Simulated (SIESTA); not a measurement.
# Short convergence ladders for Ir (Fm-3m, 1 atom in the cell)

```xyz
1
Lattice="0.0000 1.9104 1.9104 1.9104 0.0000 1.9104 1.9104 1.9104 0.0000" Properties=species:S:1:pos:R:3 pbc="T T T"
Ir     0.0000     0.0000     0.0000
```

Base method: GGA PBE, numerical atomic orbitals DZP, PseudoDojo PBE standard norm-conserving potentials (rewritten from UPF to PSML) (SIESTA).

Base settings: XC.functional = GGA; XC.authors = PBE; potentials = PseudoDojo PBE standard; PAO.BasisSize = DZP; PAO.EnergyShift = 0.005 Ry; MeshCutoff = 400 Ry; kgrid.MonkhorstPack = 5 5 5; OccupationFunction = MP; OccupationMPOrder = 0; ElectronicTemperature = 1160.45 K.

**The cutoff of the real-space grid**

The second cell is the first with its lattice scaled by 0.98.

The k-mesh stays at the base's, so the ladder's end is converged at best in this setting alone.

Only quantities that move along the ladder and can be compared are tabulated.

| MeshCutoff | free energy less the last step's (meV/atom) | energy of the compressed cell less the first (meV/atom) | pressure (GPa) |
|---|---|---|---|
| 140 Ry (145 Ry used) | -22.41 | 181.25 | 20.17 |
| 160 Ry (184 Ry used) | -11.73 | 182.19 | 19.82 |
| 220 Ry (227 Ry used) | -6.32 | 181.25 | 20.38 |
| 320 Ry (327 Ry used) | -2.30 | 180.72 | 20.31 |
| 480 Ry (511 Ry used) | -0.47 | 180.52 | 20.41 |
| 540 Ry (582 Ry used) | -0.46 | 180.52 | 20.31 |
| 700 Ry (736 Ry used) | -0.25 | 180.56 | 20.43 |
| 960 Ry (1309 Ry used) | 0.00 | 180.46 | 20.41 |

Coarsest MeshCutoff that holds the free energy within 1 meV/atom of the last step, with all finer ones: 480 Ry (511 Ry used); the step before is off by 2.3 meV/atom.

Coarsest MeshCutoff that holds the energy of the compressed cell less the first within 1 meV/atom of the last step, with all finer ones: 220 Ry (227 Ry used); the step before is off by 1.7 meV/atom.

Coarsest MeshCutoff that holds the pressure within 0.5 GPa of the last step, with all finer ones: 220 Ry (227 Ry used); the step before is off by 0.59 GPa.

The energy difference between the two cells stays within 1 meV/atom of the last step's from 220 Ry on, the total only from 480 Ry on: much of the error is common to both cells and cancels.

**The cutoff for other potential files**

Level: DFT, GGA PBE, numerical atomic orbitals DZP, PseudoDojo PBE stringent norm-conserving potentials (rewritten from UPF to PSML).

In this ladder: pseudopotentials = PseudoDojo PBE stringent. For Ir this file acts as the same potential as the standard one: on equal grids the two ladders coincide. (The grid used is given for the first cell. The compressed cell's is rounded up separately and can differ, as between the two rows at 736 Ry used, whose energy differences therefore disagree slightly.) So this is a repeat with other steps, not a test of a harder potential.

The second cell is the first with its lattice scaled by 0.98.

The k-mesh stays at the base's, so the ladder's end is converged at best in this setting alone.

Only quantities that move along the ladder and can be compared are tabulated.

| MeshCutoff | free energy less the last step's (meV/atom) | energy of the compressed cell less the first (meV/atom) | pressure (GPa) |
|---|---|---|---|
| 180 Ry (184 Ry used) | -11.61 | 182.19 | 19.82 |
| 220 Ry (227 Ry used) | -6.20 | 181.25 | 20.38 |
| 280 Ry (327 Ry used) | -2.18 | 180.72 | 20.31 |
| 480 Ry (511 Ry used) | -0.35 | 180.52 | 20.41 |
| 600 Ry (736 Ry used) | -0.13 | 180.31 | 20.43 |
| 800 Ry (909 Ry used) | 0.00 | 180.55 | 20.52 |

Coarsest MeshCutoff that holds the energy of the compressed cell less the first within 0.5 meV/atom of the last step, with all finer ones: 280 Ry (327 Ry used); the step before is off by 0.70 meV/atom.

Coarsest MeshCutoff that holds the pressure within 0.5 GPa of the last step, with all finer ones: 220 Ry (227 Ry used); the step before is off by 0.70 GPa.

Coarsest MeshCutoff that holds the free energy within 1 meV/atom of the last step, with all finer ones: 480 Ry (511 Ry used); the step before is off by 2.2 meV/atom.

The energy difference between the two cells stays within 1 meV/atom of the last step's from 220 Ry on, the total only from 480 Ry on: much of the error is common to both cells and cancels.

On the base run: the starting cell has typed, rounded lattice constants, without a prior relaxation at this level. Its lattice was rescaled by up to half a per cent. Spin polarisation is off. Values carry the incompleteness of an atom-centred basis. In the base run, with a pressure of about 20 GPa the cell is away from its equilibrium volume at this level. Without a gap this k-mesh is coarse (it stands for a supercell whose shortest vector is 14 Å).

Left out of this page: 6 runs of the series outside the window shown, repeating another row's setting, or not comparable.
